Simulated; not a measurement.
A structure of (CdO)7/(YN)5 rock salt (110) superlattice on CdO off equilibrium:

```
CELL_PARAMETERS angstrom
      3.37113     0.00000     0.00000
      0.00000     4.76818     0.00000
      0.00000     0.00000    20.61645
ATOMIC_POSITIONS crystal
  Cd 0.00000 0.00000 0.00000
  O  0.00000 0.50000 0.00000
  Cd 0.50000 0.50000 0.08176
  O  0.50000 0.00000 0.08176
  Cd 0.00000 0.00000 0.16352
  O  0.00000 0.50000 0.16352
  Cd 0.50000 0.50000 0.24528
  O  0.50000 0.00000 0.24528
  Cd 0.00000 0.00000 0.32703
  O  0.00000 0.50000 0.32703
  Cd 0.50000 0.50000 0.40879
  O  0.50000 0.00000 0.40879
  Cd 0.00000 0.00000 0.49055
  O  0.00000 0.50000 0.49055
  Y  0.50000 0.50000 0.57420
  N  0.50000 0.00000 0.57420
  Y  0.00000 0.00000 0.65974
  N  0.00000 0.50000 0.65974
  Y  0.50000 0.50000 0.74527
  N  0.50000 0.00000 0.74527
  Y  0.00000 0.00000 0.83081
  N  0.00000 0.50000 0.83081
  Y  0.50000 0.50000 0.91635
  N  0.50000 0.00000 0.91635
```

All values below come from PBE (plane waves to 420 eV, PAW). Scalar-relativistic, without spin–orbit coupling. Its k-point mesh 9×7×2, Fermi–Dirac width 0.01 eV.

**Question.** What forces act on the atoms (eV/Å, in the order given), and what is the pressure?

**Answer.** 
```tsv
atom	Fx	Fy	Fz
Cd1	0.000	0.000	-0.353
O2	0.000	0.000	-0.646
Cd3	0.000	0.000	0.343
O4	0.000	0.000	0.061
Cd5	0.000	0.000	0.050
O6	0.000	0.000	-0.105
Cd7	0.000	0.000	0.000
O8	0.000	0.000	0.000
Cd9	0.000	0.000	-0.050
O10	0.000	0.000	0.105
Cd11	0.000	0.000	-0.343
O12	0.000	0.000	-0.061
Cd13	0.000	0.000	0.353
O14	0.000	0.000	0.646
Y15	0.000	0.000	-0.885
N16	0.000	0.000	1.040
Y17	0.000	0.000	-0.567
N18	0.000	0.000	-0.209
Y19	0.000	0.000	0.000
N20	0.000	0.000	0.000
Y21	0.000	0.000	0.567
N22	0.000	0.000	0.209
Y23	0.000	0.000	0.885
N24	0.000	0.000	-1.040
```

Pressure: 2.80 GPa.
